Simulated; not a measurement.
CdSe under load (space group P6_3mc), PBE with spin-orbit coupling, rigid bands. Condition of this run: uniaxial stress along c of 1.4 GPa (compression positive) (the target of the relaxation). Band gap 0.57 eV, N_c = 4.82e17 cm⁻³ and N_v = 1.56e19 cm⁻³ at 300 K, conductivity masses along x (a = (4.34, 0.00, 0.00) Å; b = (-2.17, 3.76, 0.00) Å; c = (0.00, 0.00, 6.84) Å) of 0.0789 mₑ (electrons) and 1.20 mₑ (holes). Take k_BT = 0.02585 eV.

### Question
Find the intrinsic carrier density and the intrinsic Fermi level.

### Answer
n_i = √(N_c N_v) exp(−E_g/2k_BT) = 2.74e18 × exp(−11.02) = 4.5e13 cm⁻³. The level lies (k_BT/2) ln(N_v/N_c) = 45 meV from mid-gap (positive towards the conduction band). Each 0.1 eV added to the gap lowers n_i by a factor of 6.9.

### Question
What thermal injection velocity √(2k_BT/πm) limits a ballistic channel along the direction named?

### Answer
1.92e7 cm/s for electrons and 4.91e6 cm/s for holes, a ratio of √(m_h/m_e) = 3.90, for dilute carriers.

Rigid bands with the computed gap; masses take one relaxation time for all states. Geometry: cell and atoms relaxed with PBEsol.
